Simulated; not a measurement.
We consider TiO2 (C2/m, No. 12, 12 atoms in the cell; start mp-554278; another space group than a measured phase of this formula), described by PBEsol (plane waves, PAW).

Numerical settings: plane-wave cutoff 520 eV, 10×10×6 k mesh (along the axes of the cell as run), Fermi–Dirac smearing 0.01 eV, no spin polarisation, scalar-relativistic PAW data made under PBE.

Cell (relaxed with PBEsol):

```cif
data_O8Ti4
_chemical_formula_sum 'Ti4 O8'
_space_group_name_H-M_alt 'P 1'
_space_group_IT_number 1
_cell_length_a 6.35959
_cell_length_b 6.35959
_cell_length_c 6.53221
_cell_angle_alpha 106.186
_cell_angle_beta 106.186
_cell_angle_gamma 34.108
loop_
_space_group_symop_operation_xyz
  'x, y, z'
loop_
_atom_site_label
_atom_site_type_symbol
_atom_site_fract_x
_atom_site_fract_y
_atom_site_fract_z
_atom_site_occupancy
Ti1 Ti 0.80490 0.80490 0.71630 1
Ti2 Ti 0.19510 0.19510 0.28370 1
Ti3 Ti 0.10091 0.10091 0.70851 1
Ti4 Ti 0.89909 0.89909 0.29149 1
O1 O 0.05829 0.05829 0.36988 1
O2 O 0.94171 0.94171 0.63012 1
O3 O 0.63821 0.63821 0.70511 1
O4 O 0.36179 0.36179 0.29489 1
O5 O 0.13381 0.13381 0.00348 1
O6 O 0.86619 0.86619 0.99652 1
O7 O 0.73623 0.73623 0.34825 1
O8 O 0.26377 0.26377 0.65175 1
```

### Question
Predict the band gap and smallest direct gap on the k points sampled.

### Answer

- band gap: 2.81 eV (indirect)
- smallest direct gap on the k points sampled: 3.01 eV

The computed numbers hold no vibrational or temperature effects.

A start named mp-… is a Materials Project structure, which need not be a measured phase.
